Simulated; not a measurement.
## LaRh3B2: pressure series

Start from LaRh$_{3}$B$_{2}$ (space group P6/mmm, No. 191; a = 5.442 Å, c = 3.124 Å).

Cell and atoms are relaxed at each pressure.

All numbers come from PBEsol (plane waves to 420 eV, PAW, scalar-relativistic without spin-orbit coupling).

```csv
P (GPa),V (Å³/atom)
0.30,13.338
0.70,13.313
1.50,13.265
3.00,13.178
5.00,13.066
7.50,12.932
10.00,12.805
```

A third-order Birch–Murnaghan fit to these points gives V₀ = 13.36 Å³/atom, B₀ = 217 GPa and B₀′ = 4.2. At pressure 10 GPa the volume is 95.9 % of V₀.

Load acts through the strain it causes; cell and atoms are relaxed under it. Stability against distortions was not tested. Competing high-pressure phases were not computed. The final runs are not spin-polarised.

The program is a first-principles code.
